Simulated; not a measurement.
**Ru vacancy + W on the Ru site (V_Ru+W_Ru) (hcp Ru host)**

All values below come from PBE, PAW (plane waves to 420 eV). Details: 48-site cell; 4×4×4 shifted k-points; start: the Ru site; Ru 2.72 Å away; no spin–orbit coupling; energies good to tenths of an eV; the relaxation kept the symmetry of the starting site; relaxed from one start, so a lower configuration may exist; flagged in the runs: a host that isn't quite at rest in this cell.

Neighbours after relaxation, in Å: of the emptied site: Ru 2.63, Ru 2.63, Ru 2.63, Ru 2.63, Ru 2.65, Ru 2.65, W 2.67, Ru 2.70 (the shell may go on); of the W atom: Ru 2.66, Ru 2.66, Ru 2.68, Ru 2.68, Ru 2.69, Ru 2.69, Ru 2.69, Ru 2.74 (the shell may go on).

Formation energies E_f are those of the neutral cell. Chemical conditions: host crystal and elements as references (Δμ(Ru) = 0.00 eV, Δμ(W) = 0.00 eV; W taken from its element, since no compound that bounds it was computed at this level; only phases computed here count, gases as isolated molecules at 0 K). Reference phases: Ru: hcp Ru, W: bcc W.

```csv
charge,moment (μB),largest move off a lattice site (Å),"E_f, host crystal and elements as references (eV)"
0,not spin-polarised,0.05,2.51
```

Flagged in the runs: a host that isn't quite at rest in this cell.

All states together cost very roughly 60 core-minutes.
